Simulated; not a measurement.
Consider a periodic stack without vacuum, silicon (0 0 1) on zinc-blende CuCl (0 0 1) (film strained to the substrate, started from cuts of the bulks and a machine-learned relaxation; slabs Cl5Cu6 and Si12, which can lie off the formulas): substrate slab Cl5Cu6, film Si12, surface cells [[1, 0], [1, 1]] and [[1, 0], [1, 1]], film strained by -0.8 and -0.8 %, outermost planes Cu/Cu and Si/Si as cut, which need not be the usual terminations and can put a slab off its formula. Its start:

```
CELL_PARAMETERS angstrom
      3.83539     0.00000     0.01795
      0.00000     3.83539    -0.01744
     -1.43756    -1.43281    31.75298
ATOMIC_POSITIONS crystal
  Cl 0.55752 0.00321 0.07233
  Cl 0.07567 0.54723 0.15797
  Cl 0.60079 0.08310 0.24320
  Cl 0.12483 0.61828 0.32838
  Cl 0.63340 0.15782 0.41257
  Cu 0.06593 0.03152 0.11789
  Cu 0.46516 0.48854 0.03492
  Cu 0.11748 0.10023 0.28536
  Cu 0.58864 0.56575 0.20136
  Cu 0.14846 0.20033 0.45768
  Cu 0.64250 0.63452 0.36998
  Si 0.66728 0.74271 0.53973
  Si 0.15386 0.71330 0.49868
  Si 0.19597 0.27816 0.62589
  Si 0.68126 0.26065 0.58261
  Si 0.72589 0.81345 0.71201
  Si 0.21118 0.79566 0.66886
  Si 0.25419 0.34900 0.79830
  Si 0.73997 0.33113 0.75513
  Si 0.78197 0.88479 0.88434
  Si 0.26815 0.86679 0.84112
  Si 0.29668 0.45852 0.96848
  Si 0.78837 0.40343 0.92756
```

The start was prepared with a machine-learned potential, and the result is one local minimum, with the in-plane cell held and forces under 0.04 eV/Å; the film can end far from its bulk form.

Calculation: PBE (plane waves to 420 eV, PAW). No spin–orbit coupling; the runs are not spin-polarised; PBE gaps are too small against experiment. Its k-point mesh 6×6×1, Fermi–Dirac width 0.05 eV.

Q: Predict the relaxed interface.

A: The interface area is 14.7 Å² and the period comes out as 32.55 Å. The heights between the nearest atoms of the two slabs at the two interfaces is 1.37 and 1.36 Å and the Cu–Si contacts across the interfaces within 1.22 times the sum of covalent radii comes out as 4, mean 2.35 Å.
